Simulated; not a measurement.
```yaml
crystal:
  lattice:
    - [4.05570, 0.00000, 0.00000]
    - [-2.02785, 3.51234, 0.00000]
    - [0.00000, 0.00000, 26.61746]
  atoms:
    - { symbol: Ga, position: [0.00000, 0.00000, 0.00008] }
    - { symbol: As, position: [0.00000, 0.00000, 0.09405] }
    - { symbol: Ga, position: [0.66667, 0.33333, 0.12535] }
    - { symbol: As, position: [0.66667, 0.33333, 0.21872] }
    - { symbol: Ga, position: [0.33333, 0.66667, 0.24994] }
    - { symbol: As, position: [0.33333, 0.66667, 0.34333] }
    - { symbol: Ga, position: [0.00000, 0.00000, 0.37478] }
    - { symbol: As, position: [0.00000, 0.00000, 0.46875] }
    - { symbol: Ga, position: [0.33333, 0.66667, 0.50003] }
    - { symbol: As, position: [0.33333, 0.66667, 0.59335] }
    - { symbol: Ga, position: [0.66667, 0.33333, 0.62477] }
    - { symbol: As, position: [0.66667, 0.33333, 0.71866] }
    - { symbol: Ga, position: [0.33333, 0.66667, 0.75016] }
    - { symbol: As, position: [0.33333, 0.66667, 0.84404] }
    - { symbol: Ga, position: [0.66667, 0.33333, 0.87533] }
    - { symbol: As, position: [0.66667, 0.33333, 0.96865] }
```

Calculation: PBE (plane waves to 420 eV, PAW). Scalar-relativistic, without spin–orbit coupling; PBE gaps are too small against experiment. Its k-point mesh 12×12×2, Fermi–Dirac width 0.01 eV.

Which polytype is this, and how does it compare with the cubic form?

GaAs 8H (hcchchhc), stacking ACBABCBC, hexagonality 50 %, space group P3m1 (a stacking that need not occur in nature); +5.8 meV/atom against 3C, layer spacing over a = 0.8204 (ideal 0.8165).
